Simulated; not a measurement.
Base system: KCl in the rock salt structure (space group Fm-3m, No. 225; a = 6.3812 Å). Axes: x, y, z lie along the cube axes.

Calculations: unnamed code, PBE, PAW, cutoff 420 eV, no spin-orbit coupling.

A first run, uniaxial strain ε_zz = +0.99 %, gives secant values C11 ≈ 34 GPa and C12 ≈ 6.2 GPa from its stress. A second run applies biaxial strain −2.44 %, plane normal [001], relaxed out of plane.

Question: What does linear elasticity predict for −ε⊥/ε∥ in the second run, and what does the run give?

Answer: Linear elasticity: 2 C12/C11 = 0.36. The run gives 0.37; any difference comes from nonlinear terms at these strains and numerical noise.

No phonon test of stability was made.
